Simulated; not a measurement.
**One structure in several materials: (10-10) film, 6 layers, bare, biaxial strain +1.5 %**

Calculation: PBE (plane waves to 420 eV, PAW).

Model cells with vacuum, each cut from its own PBE crystal and relaxed in the symmetry of the start; in-plane lattice held, smallest surface cell. Spin was allowed only where a name says so.

No spin-orbit coupling.

| material | gap (eV) |
|---|---|
| SiC (wurtzite, 2H) | ___ |
| BN (wurtzite, the less common polytype) | ___ |
| GaN (wurtzite) | 1.34 |
| AlN (wurtzite) | 2.63 |

**Question.** Some entries are withheld; supply them.

**Answer.** 
- SiC (wurtzite, 2H), gap (eV): 1.50
- BN (wurtzite, the less common polytype), gap (eV): 3.83
